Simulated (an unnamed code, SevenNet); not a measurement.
For ZrAl3 (I4/mmm, No. 139), the machine-learned potential SevenNet-l3i5 (trained on PBE and PBE+U data) gives:

* **equilibrium lattice constant a**: 4.015 Å
* **c axis length**: 17.358 Å
* **formation enthalpy**: -0.502 eV/atom

What does PBE0 in the unnamed code (plane waves, PAW) give for the same quantities?


- lattice constant a: 3.995 Å (decreases by 0.5 %)
- lattice parameter c: 17.249 Å (decreases by 0.6 %)
- formation enthalpy: -0.583 eV/atom (moves by -0.081 eV/atom)

For comparison: formation enthalpy -0.502 ± 0.01 eV/atom (measured, 298 K, copied from a table, unchecked, not corrected to a static lattice; as tabulated in Wang et al. (2021), doi:10.1038/s41598-021-94550-5).

Changes are worked out from the printed values.

Unless a cell is named, each level is at its own relaxed cell (SevenNet-l3i5 17.49, PBE0 17.20 Å³/atom).

The unnamed code's density-functional and Hartree–Fock values are scalar-relativistic unless marked +SOC, with PAW data made under PBE.

The unnamed code is a program for electronic structure.
